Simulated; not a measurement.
PbF2: stress against strain

PbF2 (fluorite, Fm-3m, 18.007 Å³/atom at rest) under an equal strain ε in the (001) plane with the normal axis free, as in a coherent film. PBE in a plane-wave DFT program (PAW, default set), 420 eV, 10×10×10 Γ-centred mesh, Fermi-Dirac smearing 0.05 eV; ions are relaxed within the symmetry of each cell. Stress is positive for a compressed cell.

Here s stands for strain and y for stress xx.

| strain (%) | stress xx (GPa) |
|---|---|
| -3.00 | ? |
| -1.50 | 1.59 |
| -1.00 | 1.06 |
| -0.50 | 0.53 |
| 0.00 | 0.00 |
| 0.50 | -0.52 |
| 1.00 | -1.04 |
| 1.50 | -1.55 |

Fit y against s with a straight line, and predict the withheld value at s = -3.00.

Means: s 0, y 0.010. About the means, the sum of products is -7.3350 and the sum of squares of s is 7.0000; the slope is their ratio. Least squares gives y = 0.010 - 1.0479·s. Residuals (row less fit): 0.008, 0.002, -0.004, -0.010, -0.006, -0.002, 0.012; standard error 0.009 (degrees of freedom: 5). The slope gives the biaxial elastic modulus of this plane = 105 ± 0.3 GPa. At the withheld row, y = 0.010 - 1.0479 × (-3.0) = 3.154 GPa. The calculation gives 3.23 GPa, 0.076 GPa above the prediction (1.6 % of the range of y in the table). The row lies outside the fitted rows, so this is an extrapolation. From the scatter of the fitted rows alone, a prediction at this place has a standard error of 0.013 GPa, so the miss is 5.8 times that.

One order more, fitted to all 13 runs of the series, follows each within 0.01, so the miss is the next term of a smooth law. PbF2 is here the β form. Rows are the converged runs of the series near zero and its far end; series whose fitted rows scatter by over a few per cent of the range, as at a crossing or softening among them, aren't shown in this form. Most that stay on the fit to the last digits aren't either.
